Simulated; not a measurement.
The reference is AlN in the rock salt structure (space group Fm-3m, No. 225; a = 4.045 Å; a model cell, its experimental status unchecked). Axes: x, y, z lie along the cube axes.

Now apply this change: strain tensor (xx, yy, zz, yz, xz, xy) = (−0.63, +0.99, −0.01, +1.27, +0.79, +0.16) %; the atoms relax in the strained cell.

Levels (PAW): PBEsol (420 eV, no spin-orbit coupling); r2SCAN (500 eV, no spin-orbit coupling); HSE06 (420 eV, scalar-relativistic without spin-orbit coupling).

At the geometry relaxed with PBEsol, these levels gave the following band gaps, in shuffled order: (a) 5.47 eV, (b) 4.92 eV, (c) 4.03 eV.

Match each gap to its level.

(a) HSE06; (b) r2SCAN; (c) PBEsol.

Single points use the geometry relaxed with PBEsol. HSE06 was sampled on its mesh, a few special points and the semilocal edge points, so its gap is an upper bound. No phonon test of stability was made. The base started in Pnma and relaxed to Fm-3m at this level. This is not the structure that AlN has at room temperature and ambient pressure.
